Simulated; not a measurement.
Surface: Mo(110), 3x3 cell, 3 layers, lowest layer fixed; cell 9.4 x 8.1 Å at 55°; about 4 Å thick over the host's atoms, 9 atoms held. Computed with PBE-D3(BJ) (plane waves to 420 eV, PAW). Sampling: 4x4x1 k points. The slab states were run without spin polarisation. No Hubbard U. Results hold for this slab, coverage and mesh. Energies are static: no zero-point or thermal part.

Step: the adsorbed fragment of B2H6 loses a further H (ending with Mo(9)-H(a5), Mo(15)-H(a5), Mo(18)-H(a4), Mo(24)-H(a5)), starting from the product of an earlier step (B2H6 dissociates at its B-H bond, H on Mo and B on Mo (to a Mo site 2.7 Å from the first)). Start, atoms near the reaction:

```
atom     x (Å)   y (Å)  z (Å)
------  ------  ------  -----
Mo(0)    9.368   0.027  5.420
Mo(1)    1.564   0.007  3.165
Mo(3)    6.312  -4.427  5.318
Mo(4)    3.151   2.205  3.111
Mo(6)    7.833  -2.233  5.295
Mo(7)   -0.001  -2.199  3.171
Mo(9)    3.146   0.024  5.364
Mo(10)   4.692  -0.018  3.148
Mo(12)   0.018  -4.421  5.281
Mo(13)   1.553  -4.420  3.141
Mo(15)   1.570  -2.253  5.350
Mo(16)   3.125  -2.219  3.195
Mo(18)   6.232  -0.015  5.300
Mo(19)   7.803   0.004  3.120
Mo(21)   7.795   2.196  5.323
Mo(22)   9.387   2.201  3.149
Mo(24)   4.693  -2.243  5.393
Mo(25)   6.260  -2.223  3.151
B(a0)    6.125  -6.021  7.013
B(a1)    4.821  -4.623  6.914
H(a2)    7.797  -0.623  6.384
H(a3)    6.736  -6.093  8.048
H(a4)    3.183  -1.594  6.442
H(a5)    0.647  -0.453  7.088
H(a6)    5.691  -3.506  6.849
H(a7)    4.256  -4.487  7.968
```

An image on its path:

```
atom     x (Å)   y (Å)  z (Å)
------  ------  ------  -----
Mo(0)    9.309   0.058  5.367
Mo(1)    1.561   0.016  3.167
Mo(3)    6.292  -4.381  5.326
Mo(4)    3.142   2.211  3.113
Mo(6)    7.821  -2.219  5.300
Mo(7)   -0.024  -2.200  3.152
Mo(9)    3.059   0.032  5.430
Mo(10)   4.682  -0.010  3.155
Mo(12)  -0.005  -4.382  5.274
Mo(13)   1.541  -4.418  3.142
Mo(15)   1.517  -2.212  5.350
Mo(16)   3.110  -2.212  3.196
Mo(18)   6.223   0.003  5.335
Mo(19)   7.804   0.015  3.120
Mo(21)   7.770   2.225  5.323
Mo(22)   9.375   2.221  3.139
Mo(24)   4.663  -2.229  5.405
Mo(25)   6.236  -2.204  3.167
B(a0)    6.101  -5.954  6.938
B(a1)    4.769  -4.695  6.905
H(a2)    7.793  -0.655  6.431
H(a3)    6.409  -6.272  8.057
H(a4)    4.738  -0.565  6.436
H(a5)    2.702  -1.399  6.580
H(a6)    5.584  -3.506  6.831
H(a7)    4.185  -4.532  7.944
```

### Question
Which atoms feel the largest forces, and does the image come before the top or after it?

### Answer
| atom | Fx | Fy | Fz (eV/Å) |
|---|---|---|---|
| H(a5) | 0.36 | -0.24 | -0.09 |
| B(a0) | -0.04 | -0.05 | -0.02 |
| H(a3) | 0.00 | -0.05 | -0.04 |
The image lies after the top, +0.05 eV over the start.
